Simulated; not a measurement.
Response to strain in Mg3Sb2

The parent structure is Mg3Sb2 (space group P-3m1, No. 164).

```
CELL_PARAMETERS angstrom
      4.56852     0.00000     0.00000
     -2.28426     3.95646     0.00000
      0.00000     0.00000     7.24992
ATOMIC_POSITIONS crystal
  Sb 0.33333 0.66667 0.22871
  Sb 0.66667 0.33333 0.77129
  Mg 0.00000 0.00000 0.00000
  Mg 0.33333 0.66667 0.63356
  Mg 0.66667 0.33333 0.36644
```

Cartesian axes are those of the cell as printed.

Strains are applied to the cell and any free atomic positions relax; under biaxial strain the out-of-plane vector relaxes too.

Band edges are the highest filled and lowest empty levels on a Γ-centred 12 × 12 × 7 k-mesh. The true conduction minimum can lie between mesh points, which would make the gap somewhat smaller. The biaxial runs use a cell with an acute angle between the in-plane vectors, the others one with an obtuse angle as printed. The points (0, 0.417, -0.286) and (0, 0.417, 0.286) are therefore the same valley in two cell settings.

Computed with r2SCAN/PAW, no spin-orbit coupling, earlier PAW set.

```json
[
 {"case": "base", "hole mass": "0.084 mₑ along c, 1.1 mₑ across (at Γ)", "band gap": "0.61 eV", "gap character": "indirect, Γ → K"},
 {"case": "biaxial strain +1.88 %, plane normal [001], relaxed out of plane", "hole mass": "[?]", "band gap": "0.45 eV", "gap character": "indirect, Γ → k = (0, 0.417, -0.286) in the run's primitive reciprocal basis"},
 {"case": "biaxial strain +2.38 %, plane normal [001], relaxed out of plane", "hole mass": "[?]", "band gap": "[?]", "gap character": "indirect, Γ → k = (0, 0.417, -0.286) in the run's primitive reciprocal basis"},
 {"case": "biaxial strain +4.31 %, plane normal [001], relaxed out of plane", "hole mass": "0.077 mₑ out of plane, 0.75 mₑ in plane (at Γ)", "band gap": "0.24 eV", "gap character": "indirect, Γ → k = (0, 0.417, -0.286) in the run's primitive reciprocal basis"},
 {"case": "biaxial strain +4.32 %, plane normal [001], relaxed out of plane", "hole mass": "0.077 mₑ out of plane, 0.75 mₑ in plane (at Γ)", "band gap": "0.24 eV", "gap character": "indirect, Γ → k = (0, 0.417, -0.286) in the run's primitive reciprocal basis"},
 {"case": "isotropic strain +0.65 %", "hole mass": "[?]", "band gap": "0.63 eV", "gap character": "indirect, Γ → K"},
 {"case": "isotropic strain +2.12 %", "hole mass": "0.078 mₑ along c, 1.3 mₑ across (at Γ)", "band gap": "0.58 eV", "gap character": "indirect, Γ → k = (0, 0.417, 0.286) in the run's primitive reciprocal basis"},
 {"case": "isotropic strain +5.68 %", "hole mass": "0.064 mₑ along c, 2.8 mₑ across (at Γ)", "band gap": "0.46 eV", "gap character": "indirect, Γ → k = (0, 0.417, 0.286) in the run's primitive reciprocal basis"}
]
```

**Question.** Complete the table.

**Answer.** 
- biaxial strain +1.88 %, plane normal [001], relaxed out of plane, hole mass: 0.083 mₑ out of plane, 0.91 mₑ in plane (at Γ)
- biaxial strain +2.38 %, plane normal [001], relaxed out of plane, hole mass: 0.082 mₑ out of plane, 0.88 mₑ in plane (at Γ)
- biaxial strain +2.38 %, plane normal [001], relaxed out of plane, band gap: 0.41 eV
- isotropic strain +0.65 %, hole mass: 0.083 mₑ along c, 1.2 mₑ across (at Γ)

Spin-orbit coupling, missing from the scalar runs, can matter with Sb. Effective masses come from finite differences of ±0.01 Å⁻¹. Stability against distortions was not tested. A zero or small gap of Mg3Sb2 under biaxial strain +4.31 %, plane normal [001], relaxed out of plane and Mg3Sb2 under biaxial strain +4.32 %, plane normal [001], relaxed out of plane can be the functional's error rather than a property of the material.
